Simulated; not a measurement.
Unnamed-code run on the (111) slab of Fe (cut from a parent of space group no. 229; 10 atoms in the cell): self-consistent single point.

Computed with LDA (PW92), PAW files made with PBE (plane waves; the unnamed code).

```xyz
10
Lattice="4.0489 0.0000 0.0000 2.0245 3.5065 0.0000 0.0000 0.0000 19.4384" Properties=species:S:1:pos:R:3 pbc="T T T"
Fe     4.5551     2.6299     6.8265
Fe     2.5306     1.4610     6.0000
Fe     2.5306     1.4610     8.4795
Fe     0.5061     0.2922     7.6530
Fe     0.5061     0.2922    10.1325
Fe     4.5551     2.6299     9.3060
Fe     4.5551     2.6299    11.7854
Fe     2.5306     1.4610    10.9590
Fe     2.5306     1.4610    13.4384
Fe     0.5061     0.2922    12.6119
```
Moments meant for the start (each program seeds them in its own way; μB, in the order of the atoms Fe Fe Fe Fe Fe Fe Fe Fe Fe Fe): 4.0 4.0 4.0 4.0 4.0 4.0 4.0 4.0 4.0 4.0.

Reference input (self-consistent single point, DFT, LDA (PW92), plane waves, PAW files made with PBE): basis.ecutwfc = 30.9 Ry; kpoints.mp_grid.grid = 5 5 1; hamiltonian.xc = lda; hamiltonian.pseudopotentials = {kind: paw} (the program's default PAW files); magnetization.spin_polarized = true; scf.occupations.method = gaussian; scf.occupations.width = 0.0147 Ry. This run's input differs from it in these lines:

Unnamed-code input:
```diff
@@ -26,3 +26,3 @@
 scf:
-  occupations: { method: gaussian, width: 0.0147 Ry }
+  occupations: { method: gaussian, width: 0.011 Ry }
 output:
```

Log, with long lists cut:

```
SCF iter   1: F=—  HF=-44194.745077 eV  |F-HF|=—  |Δ(HF+E_count)|=         —  Δρ=1.11e-1 (↑1.11e-1 ↓7.15e-2)  dr2=3.08e1  dr2_m=1.98e1  M=25.550 μB ∫|m|=25.795 μB  β_m=0.30  ethr=3.10e-3  ⟨swp⟩=12.4  Hψ=6819  notcnv=0  defer=34
Mixer restart at iter 1: flushing history
all-band conjugate gradients solve this SCF's bands
preconditioner: auto → LDOS
spin=Collinear: LDOS preconditioning applied to the charge; magnetization (m = ρ↑ − ρ↓) channel mixes plain (no charge-response kernel on spin).
   [... lines left out ...]
iter 15 met the thresholds in force, and the SCF goes on: an eigenvalue changes by 2.58 meV, over its tolerance of 1.00 meV (output.eigenvalues, Limitations)
SCF iter  15: F=-44192.142491 eV  HF=-44192.142491 eV  |F-HF|=1.86e-9  |Δ(HF+E_count)|=   8.68e-8  Δρ=4.46e-7 (↑2.42e-7 ↓4.46e-7)  dr2=2.02e-9  dr2_m=4.40e-11  M=25.173 μB ∫|m|=25.722 μB  β_m=0.66  ethr=5.47e-12  ⟨swp⟩=3.5  Hψ=3700  notcnv=0
SCF iter  16: F=-44192.142491 eV  HF=-44192.142491 eV  |F-HF|=2.47e-10  |Δ(HF+E_count)|=  8.73e-11  Δρ=2.05e-7 (↑8.82e-8 ↓2.05e-7)  dr2=2.23e-10  dr2_m=1.88e-11  M=25.173 μB ∫|m|=25.722 μB  ethr=1.26e-12  ⟨swp⟩=1.0  Hψ=2472  notcnv=0
SCF 1 converged in 16 iterations: F = -44192.142491 eV  dr2 = 2.23e-10
an eigenvalue changed by more than its tolerance at an iteration that met the thresholds in force, so the SCF went on 1 time …
Magnetization: 25.1733 μB (92.5866 up, 67.4134 down)
Absolute magnetization: 25.7228 μB (∫|ρ↑−ρ↓|, with the PAW one-centre terms)
Spin contamination: 0.2995 ħ² per cell (⟨S²⟩ above its minimum at these occupations)
Per-site moments (μB) at R_I (Å): [(2.4169363983272785, 1.0227753495300003), (2.8290287843101973, 1.0227753495300003), (2.2531328959788435, 1.0227746117997205), (2.5183165613005345, 1.0227746117997205), (2.3394879409904235, 1.0227753495300003), [...]
Free energy (F): -44192.142491 eV
Internal energy: -44192.017173 eV  (E = F + TS)
E sigma→0 (E₀):  -44192.079832 eV
   [... lines left out ...]
Fermi energy:    5.104241 eV
   [... lines left out ...]
  atom  10  Fe    -0.00000000    -0.00000000    -0.85584762
--- Stress (GPa, compression-positive) ---
      -10.203778      -0.000000       0.000000
        0.000000     -10.203778      -0.000000
        0.000000      -0.000000      -8.426432
  P = ⅓ Tr σ = -9.6113 GPa (-96.113 kbar)
  The stress holds the Pulay correction. Without it, at fixed plane waves, as pw.x and ABINIT print it: P = -9.6590 GPa
```

The run converged in 16 iterations. 

The starting cell comes from a database of computed structures (which also holds hypothetical and non-ambient phases and stackings), without a prior relaxation at this level. The slab is cut from that crystal, and its faces are unrelaxed. The magnetic order is the one reached from the typed start; others were not searched systematically. Forces in this geometry exceed 1 eV/Å.

These are the values that this program gave, and no reference: magnetic slabs can end in a higher state.

Cost on one core of a shared machine: roughly 40 s.
